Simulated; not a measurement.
**FeSi, pressure series**

The reference is FeSi (space group P2_13, No. 198; a = 4.431 Å; ferromagnetic in this calculation, whereas real FeSi has no magnetic order and is a narrow-gap semiconductor at low temperature).

Cell and atoms are relaxed at each pressure.

The values are results of Kohn–Sham DFT with the r2SCAN functional, run with PAW and 500 eV plane waves, no spin-orbit coupling, not measurements.

```csv
variant,shortest interatomic distance,magnetic state
base,2.258 Å,ferromagnetic
pressure 1.8 GPa,2.253 Å,ferromagnetic
pressure 4.2 GPa,[?],ferromagnetic
pressure 9 GPa,2.238 Å,ferromagnetic
pressure 18 GPa,[?],ferromagnetic
pressure 30 GPa,2.198 Å,ferromagnetic
pressure 45 GPa,2.171 Å,non-magnetic
```

Task: What belongs in the blanks?

Result: 
- pressure 4.2 GPa, shortest interatomic distance: 2.248 Å
- pressure 18 GPa, shortest interatomic distance: 2.220 Å

The distances up to 30 GPa belong to the calculated ferromagnetic state, not to the real material's non-magnetic one. Load acts through the strain it causes; cell and atoms are relaxed under it. Stability against distortions was not tested. Competing high-pressure phases were not computed. Seeded moments were not kept for pressure 45 GPa.
